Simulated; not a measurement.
**BP (R3m): band-edge transport data**

Input:

```
CELL_PARAMETERS angstrom
      0.01635     2.27437     2.27437
      2.27437     0.01635     2.27437
      2.27437     2.27437     0.01635
ATOMIC_POSITIONS crystal
  B  0.00031 0.00031 0.00031
  P  0.24969 0.24969 0.24969
```

Level of theory: PBE with spin-orbit coupling, rigid bands (plane waves, PAW). Condition of this run: uniaxial stress along [111] of -4 GPa (compression positive) (the target of the relaxation). Cell: cell and atoms relaxed with PBEsol, then loaded as said.

The band gap is 1.18 eV, the electron conductivity mass (300 K, dilute) is 0.34 mₑ and the hole conductivity mass (300 K, dilute) is 0.40 mₑ. The effective density of states N_c (300 K) comes out as 4.4e19 cm⁻³. The effective density of states N_v (300 K) is 1.5e19 cm⁻³, the density-of-states mass, electrons comes out as 1.45 mₑ and the density-of-states mass, holes is 0.71 mₑ. The Seebeck coefficient, n-type 1e19 cm⁻³, 300 K is -342 μV/K and the best n-type power factor at 300 K for τ = 10 fs (best axis; densities from 1e16 to 1e21 cm⁻³ tried, whether or not they can be reached) is 21 μW/(cm·K²) at 1e20 cm⁻³. The Seebeck coefficient, p-type 1e19 cm⁻³, 300 K is 296 μV/K. The best p-type power factor at 300 K for τ = 10 fs (best axis; densities from 1e16 to 1e21 cm⁻³ tried, whether or not they can be reached) comes out as 13.5 μW/(cm·K²) at 3e20 cm⁻³.

Rigid bands; masses and Seebeck coefficients take one relaxation time τ for all states and one kind of carrier; polarons and phonon drag are left out. Geometry: cell and atoms relaxed with PBEsol.
